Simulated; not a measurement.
A short convergence ladder for FeIr (R-3m, 2 atoms in the cell)

```xyz
2
Lattice="1.3516 0.7804 4.2285 -1.3516 0.7804 4.2285 0.0000 -1.5607 4.2285" Properties=species:S:1:pos:R:3 pbc="T T T"
Fe     0.0000     0.0000     0.0000
Ir     0.0000     0.0000     6.3428
```
Moments meant for the start (each program seeds them in its own way; μB, in the order of the atoms Fe Ir): 4.0 1.0.

Base method: LDA (PW92), default PAW files made with PBE (plane waves).

Base settings: basis.ecutwfc = 30.9 Ry; kpoints.mp_grid.grid = 14 14 14; hamiltonian.xc = lda; hamiltonian.pseudopotentials = {kind: paw} (the program's default PAW files); magnetization.spin_polarized = true; scf.occupations.method = gaussian; scf.occupations.width = 0.0073 Ry.

Core times come from one kind of shared machine, to one figure; runs under 30 s give none.

**The force threshold of a relaxation**

On FeIr (R3m, 2 atoms in the cell): one atom moved by 0.15 angstrom.

In this ladder: relax = atoms.

The mesh stays at the base's, so the ladder's end is converged at best in this setting alone.

Only quantities that move along the ladder and can be compared are tabulated.

| relax.f_tol | largest force left (eV/Å) | relaxation steps | core time / last (rough) |
|---|---|---|---|
| 0.2 eV/Å | 0.0105 | 3 | 0.5 |
| 0.1 eV/Å | 0.0105 | 4 | 0.6 |
| 0.05 eV/Å | 0.0105 | 4 | 0.6 |
| 0.03 eV/Å | 0.0105 | 4 | 0.7 |
| 0.02 eV/Å | 0.0105 | 4 | 0.9 |
| 0.01 eV/Å | 0.0000 | 5 | 1 |
| 0.005 eV/Å | 0.0000 | 5 | 0.7 |
| 0.002 eV/Å | 0.0000 | 5 | 0.9 |
| 0.001 eV/Å | 0.0000 | 6 | 1 |

Coarsest relax.f_tol that holds the largest force left within 0.005 eV/Å of the last step, with all finer ones: 0.01 eV/Å; the step before is off by 0.010 eV/Å.

On the base run: the starting cell comes from a database of computed structures (which also holds hypothetical and non-ambient phases and stackings), without a prior relaxation at this level. Its lattice was rescaled by up to half a per cent. With one magnetic atom in the cell only a parallel order is possible. In the base run, with a pressure of about -19 GPa the cell is away from its equilibrium volume at this level.

Keys are those of the program.
